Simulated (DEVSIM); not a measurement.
Schottky contact on p-type InP

Device: Schottky contact on p-type InP, at 300 K.

| layer (left to right) | material | thickness (μm) | Na (cm⁻³) | τn (s) | τp (s) |
|---|---|---|---|---|---|
| 1 | InP | 4.90 | 8.3e16 | 2.5e-9 | 2.5e-9 |

Left contact: Schottky, work function 4.954 eV, emission velocity 1e7 cm/s. Right contact: ohmic. Voltage is applied to the left contact. Recombination: SRH at mid-gap. Mobility is μmin + (μ − μmin)/(1 + (N/Nref)^α).

This is a model device: material constants are rounded textbook-type values typed into the input, and sizes, dopings and lifetimes were drawn at random. Values at 300 K.

| parameter | InP |
|---|---|
| gap (eV) | 1.344 |
| affinity (eV) | 4.38 |
| permittivity | 12.5 |
| Nc (cm⁻³) | 5.7e17 |
| Nv (cm⁻³) | 1.1e19 |
| μn (cm²/Vs) | 5200 |
| μp (cm²/Vs) | 170 |
| μn,min | 400 |
| μp,min | 10 |
| Nref,n | 3e17 |
| Nref,p | 4.9e17 |
| αn | 0.47 |
| αp | 0.62 |

DEVSIM, 1D drift-diffusion, Boltzmann statistics, complete ionisation; no tunnelling, impact ionisation, image-force lowering or self-heating. Metal contacts follow the ideal Schottky-Mott rule: no Fermi-level pinning, no interface dipoles.

* **Potential step across the device at zero bias**: 0.644 V
* **Largest field in the device at zero bias**: 120000 V/cm
* **Dark forward voltage at 1 A/cm²**: 0.357 V
* **Dark forward voltage at 100 A/cm²**: 0.512 V

Dark forward current:

| V (V) | J (A/cm²) |
|---|---|
| -0.05 | -7.2e-6 |
| -0.10 | -5.6e-5 |
| -0.15 | -0.00039 |
| -0.20 | -0.0026 |
| -0.30 | -0.12 |
| -0.35 | -0.76 |
| -0.40 | -4.8 |
| -0.45 | -25 |
| -0.50 | -83 |
| -0.55 | -180 |
| -0.65 | -450 |
| -0.70 | -590 |
| -0.75 | -750 |
| -0.80 | -900 |
| -0.85 | -1100 |
| -0.90 | -1200 |
| -1.00 | -1600 |
| -1.05 | -1700 |
| -1.10 | -1900 |
| -1.15 | -2100 |

Small-signal capacitance in reverse bias (quasi-static):

| V (V) | C (nF/cm²) |
|---|---|
| 0.2 | 94.9 |
| 0.5 | 81.2 |
| 1 | 67.5 |
| 1.5 | 59.0 |
| 2 | 53.0 |
| 3 | 45.1 |
| 4 | 39.9 |
